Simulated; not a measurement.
## A computed series for NaCl: response to strain

Consider NaCl in the rock salt structure (space group Fm-3m, No. 225; a = 5.6955 Å). Axes: x, y, z lie along the cube axes.

Strains are applied to the cell and any free atomic positions relax; under biaxial strain the out-of-plane vector relaxes too.

All numbers come from PBE (PAW, without spin-orbit coupling).

Notes on the quantities. energy relative to the base: free energy F; pressure: mean of the normal stresses, compression positive.

```csv
case,energy relative to the base,pressure,out-of-plane strain,shortest interatomic distance
base,0 meV/atom,0.0 kbar,–,2.848 Å
"biaxial strain −3.00 %, plane normal [001], relaxed out of plane",+7.9 meV/atom,13.2 kbar,+1.63 %,2.762 Å
"biaxial strain −2.50 %, plane normal [001], relaxed out of plane",+5.4 meV/atom,10.6 kbar,+1.34 %,2.777 Å
"biaxial strain −1.50 %, plane normal [001], relaxed out of plane",(withheld),(withheld),(withheld),(withheld)
"biaxial strain −1.00 %, plane normal [001], relaxed out of plane",+0.8 meV/atom,3.9 kbar,+0.51 %,2.819 Å
"biaxial strain +0.50 %, plane normal [001], relaxed out of plane",+0.2 meV/atom,-1.7 kbar,-0.25 %,2.841 Å
"biaxial strain +1.00 %, plane normal [001], relaxed out of plane",+0.7 meV/atom,-3.2 kbar,-0.50 %,2.834 Å
"biaxial strain +1.50 %, plane normal [001], relaxed out of plane",+1.6 meV/atom,-4.7 kbar,-0.74 %,2.827 Å
"biaxial strain +2.50 %, plane normal [001], relaxed out of plane",+4.3 meV/atom,-7.4 kbar,-1.18 %,2.814 Å
"biaxial strain +3.00 %, plane normal [001], relaxed out of plane",+6.0 meV/atom,-8.5 kbar,-1.40 %,2.808 Å
```

Problem. Some entries are withheld; estimate them.

Solution. 
- biaxial strain −1.50 %, plane normal [001], relaxed out of plane, energy relative to the base: +1.9 meV/atom
- biaxial strain −1.50 %, plane normal [001], relaxed out of plane, pressure: 5.9 kbar
- biaxial strain −1.50 %, plane normal [001], relaxed out of plane, out-of-plane strain: +0.79 %
- biaxial strain −1.50 %, plane normal [001], relaxed out of plane, shortest interatomic distance: 2.805 Å

No phonon test of stability was made.
